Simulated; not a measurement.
Subject: the energy change from cell B to cell A (Ti taken out). Reaction: cell B → cell A + Ti (hcp). Negative: the products are lower in energy.

Cell A: cell B with a Ti vacancy at one of its grain boundaries, of composition Ti39N40, 4.79 g/cm³, strained in plane, with a, b and their angle held at those of TiN (rock salt, Fm-3m); metallic (partly filled levels) with PBE; spin state with PBE: run without spin, k-point mesh 5×3×1.
```xyz
79
Lattice="4.2470 0.0000 0.0000 0.0000 9.4966 0.0391 0.0000 0.0854 20.8586" Properties=species:S:1:pos:R:3 pbc="T T T"
Ti     4.2470     8.8634     0.8676
Ti     0.0000     5.2953     2.6004
Ti     0.0000     1.3639     4.6086
Ti     4.2470     7.0572     6.4473
Ti     0.0000     3.2019     8.2453
N      0.0000     4.1959     0.8143
N      0.0000     0.4517     2.6457
N      0.0000     6.1467     4.5494
N      4.2470     2.3253     6.4726
N      0.0000     8.0194     8.3998
Ti     2.1235     7.1697     1.8957
Ti     2.1235     3.3089     3.6652
Ti     2.1235     9.0159     5.5018
Ti     2.1235     5.1127     7.5356
Ti     2.1235     1.5658     9.3617
N      2.1235     2.3605     1.7038
N      2.1235     8.0615     3.6466
N      2.1235     4.2382     5.5723
N      2.1235     0.4394     7.4562
N      2.1235     6.1857     9.3174
Ti     2.1235     4.1063     0.8453
Ti     2.1235     0.5444     2.5887
Ti     2.1235     6.1093     4.6339
Ti     2.1235     2.3142     6.4519
Ti     2.1235     7.9742     8.2308
N      2.1235     8.9492     0.8345
N      2.1235     5.2017     2.6580
N      2.1235     1.3997     4.5446
N      2.1235     7.0707     6.4855
N      2.1235     3.2772     8.4329
Ti     0.0000     2.4172     1.8752
Ti     0.0000     8.0682     3.6770
Ti     4.2470     4.2731     5.5006
Ti     4.2470     0.3656     7.5573
Ti     0.0000     6.2962     9.2761
N      0.0000     7.1101     1.7180
N      0.0000     3.3156     3.6319
N      0.0000     8.9946     5.5878
N      4.2470     5.1837     7.4622
N      0.0000     1.4611     9.1726
Ti     2.1235     6.4639    11.3068
Ti     2.1235     0.5824    12.8991
Ti     2.1235     4.4185    14.9860
Ti     2.1235     8.1878    16.8818
Ti     2.1235     2.5304    18.6159
N      2.1235     1.6488    11.2602
N      2.1235     5.3586    13.0594
N      2.1235     9.1451    14.9845
N      2.1235     3.4419    16.8658
N      2.1235     7.2121    18.8363
Ti     4.2470     8.2038    12.3454
Ti     4.2470     2.4233    13.9834
Ti     4.2470     6.2636    15.9075
Ti     4.2470     0.6616    17.8922
Ti     4.2470     4.2002    19.6652
N      4.2470     3.5160    12.2423
N      0.0000     7.2452    14.0633
N      0.0000     1.5455    15.9383
N      4.2470     5.3151    17.8673
N      0.0000     9.0483    19.7288
Ti     4.2470     5.2621    12.9846
Ti     4.2470     9.1496    15.1010
Ti     0.0000     3.4450    16.8367
Ti     4.2470     7.2706    18.6531
N      0.0000     6.4101    11.2678
N      0.0000     0.5477    13.1413
N      0.0000     4.3933    14.9460
N      0.0000     8.1852    16.9284
N      0.0000     2.4700    18.7940
Ti     2.1235     3.2934    12.1898
Ti     2.1235     7.2694    14.1314
Ti     2.1235     1.4993    15.8747
Ti     2.1235     5.3950    17.9124
Ti     2.1235     8.9537    19.6917
N      2.1235     8.2260    12.1371
N      2.1235     2.4714    13.9879
N      2.1235     6.2824    15.9836
N      2.1235     0.5727    17.8528
N      2.1235     4.2994    19.6995
```

Cell B: a periodic bicrystal of rock-salt TiN with two tilt grain boundaries, of composition Ti40N40, 4.87 g/cm³, strained in plane, with a, b and their angle held at those of TiN (rock salt, Fm-3m); metallic (partly filled levels) with PBE; spin state with PBE: run without spin, k-point mesh 5×3×1.
```xyz
80
Lattice="4.2470 0.0000 0.0000 0.0000 9.4966 0.0000 0.0000 0.0000 20.9223" Properties=species:S:1:pos:R:3 pbc="T T T"
Ti     4.2470     8.8692     0.8301
Ti     0.0000     5.3092     2.5776
Ti     0.0000     1.3951     4.6103
Ti     4.2470     7.1048     6.4382
Ti     0.0000     3.2649     8.2197
N      0.0000     4.2141     0.8001
N      0.0000     0.4751     2.6429
N      0.0000     6.1755     4.5358
N      4.2470     2.3584     6.4687
N      0.0000     8.0695     8.3872
Ti     2.1235     7.1804     1.8694
Ti     2.1235     3.3430     3.6519
Ti     2.1235     9.0537     5.4803
Ti     2.1235     5.1358     7.5120
Ti     2.1235     1.5787     9.2599
N      2.1235     2.3787     1.7033
N      2.1235     8.0886     3.6206
N      2.1235     4.2719     5.5544
N      2.1235     0.4753     7.4473
N      2.1235     6.2346     9.2900
Ti     2.1235     4.1209     0.8301
Ti     2.1235     0.5609     2.5776
Ti     2.1235     6.1435     4.6103
Ti     2.1235     2.3564     6.4382
Ti     2.1235     8.0133     8.2197
N      2.1235     8.9624     0.8001
N      2.1235     5.2235     2.6429
N      2.1235     1.4272     4.5358
N      2.1235     7.1067     6.4687
N      2.1235     3.3212     8.3872
Ti     0.0000     2.4320     1.8694
Ti     0.0000     8.0913     3.6519
Ti     4.2470     4.3053     5.4803
Ti     4.2470     0.3875     7.5120
Ti     0.0000     6.3270     9.2599
N      0.0000     7.1271     1.7033
N      0.0000     3.3402     3.6206
N      0.0000     9.0202     5.5544
N      4.2470     5.2236     7.4473
N      0.0000     1.4863     9.2900
Ti     2.1235     6.3254    11.2913
Ti     2.1235     0.3887    13.0387
Ti     2.1235     4.3028    15.0714
Ti     2.1235     8.0899    16.8993
Ti     2.1235     2.4331    18.6809
N      2.1235     1.4839    11.2613
N      2.1235     5.2229    13.1041
N      2.1235     9.0191    14.9970
N      2.1235     3.3396    16.9298
N      2.1235     7.1251    18.8483
Ti     4.2470     8.0143    12.3306
Ti     4.2470     2.3550    14.1131
Ti     4.2470     6.1410    15.9415
Ti     4.2470     0.5621    17.9732
Ti     4.2470     4.1193    19.7211
N      4.2470     3.3192    12.1645
N      0.0000     7.1061    14.0817
N      0.0000     1.4261    16.0156
N      4.2470     5.2227    17.9085
N      0.0000     8.9600    19.7511
Ti     4.2470     1.5771    11.2913
Ti     4.2470     5.1371    13.0387
Ti     4.2470     9.0512    15.0714
Ti     0.0000     3.3416    16.8993
Ti     4.2470     7.1814    18.6809
N      0.0000     6.2322    11.2613
N      0.0000     0.4745    13.1041
N      0.0000     4.2708    14.9970
N      0.0000     8.0879    16.9298
N      0.0000     2.3768    18.8483
Ti     2.1235     3.2659    12.3306
Ti     2.1235     7.1034    14.1131
Ti     2.1235     1.3926    15.9415
Ti     2.1235     5.3105    17.9732
Ti     2.1235     8.8676    19.7211
N      2.1235     8.0676    12.1645
N      2.1235     2.3578    14.0817
N      2.1235     6.1744    16.0156
N      2.1235     0.4743    17.9085
N      2.1235     4.2117    19.7511
```

Reference: Ti (hcp, P6₃/mmc), 2 atoms in the cell; spin state with PBE: run without spin, k-point mesh 24×24×14 on the run's own vectors. Conventional cell: a = b = 2.9399 Å, c = 4.6538 Å, α = β = 90.00°, γ = 120.00°.

Plane-wave PAW calculations with the program, its default PAW set, cutoff 420 eV, 500 eV for r2SCAN. The structures are at rest with PBE, within the held lattices; other levels are single points on them. Neutral cells; Fermi-Dirac smearing of at most 0.10 eV in the solids, energies taken to zero width. The lattices are those relaxed with PBE or held as stated, so at other levels the solids can be strained, which adds to the spread. Larger cells are relaxed from a start prepared with the learned potential CHGNet, on a coarser mesh till forces fall under 0.03 eV/Å, which some starts already meet. A dispersion term (D3(BJ), or D4 for r2SCAN) was computed beside these levels and is taken off wherever the name lacks it. The PAW files were made for PBE and serve at the other functionals too. Space groups of crystals are read within 0.01 Å. Nuclei at rest; no vibrational terms. The structures are the rest points that the relaxations reached, not proven lowest. No correction for cell size. Cell A has symmetry Pm within 0.02 Å and got no random move, so less symmetric positions, which may lie lower, weren't tried. Cell B has symmetry Cmce within 0.02 Å and got no random move, so less symmetric positions, which may lie lower, weren't tried.

Question: What is the computed value (r2SCAN)?

Answer: 4.04 eV, for cell B → cell A + Ti (hcp).

Question: What do the other levels give, and how wide is the spread?

Answer: 
```csv
Method,value (eV),less r2SCAN
PBE,3.93,-0.11
```

The levels shown span 0.11 eV, from PBE (3.93) to r2SCAN (4.04).
